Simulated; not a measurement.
MoS2 under a change: Mo → Ir

Consider MoS₂ in the 3R-MoS2 type structure (space group R3m, No. 160; a = 3.1752 Å, c = 18.5848 Å (hexagonal axes); layered, stacked along the Cartesian z axis).

The change: Ir takes the place of Mo on all its sites, then cell and atoms are relaxed.

Method: r2SCAN+rVV10/PAW, scalar-relativistic without spin-orbit coupling. Γ-centred 16×16×16 mesh, Fermi–Dirac width 0.05 eV, for the changed cell.

The volume per atom shrinks by 0.27 Å³, from 18.03 Å³ to 17.76 Å³ and the density goes up by 3.08 g/cm³ (4.91 g/cm³ → 7.99 g/cm³). The lattice parameter a increases by 0.185 Å to 3.360 Å and the c/a ratio shrinks by 0.988, from 5.853 to 4.865. The space group stays R3m (No. 160) and the shortest interatomic distance falls by 0.058 Å (2.403 Å → 2.345 Å). The band gap changes from 1.02 eV to zero.

Stability against distortions was not tested. As relaxed here, IrS2 is a hypothetical phase, not in the database extracts checked. The final runs are not spin-polarised. An odd electron count without spin: IrS2. IrS2 changed shape or symmetry markedly on relaxing and may have left the parent's structure type. IrS2 has a high density of states at the Fermi level and may be magnetic at this level.
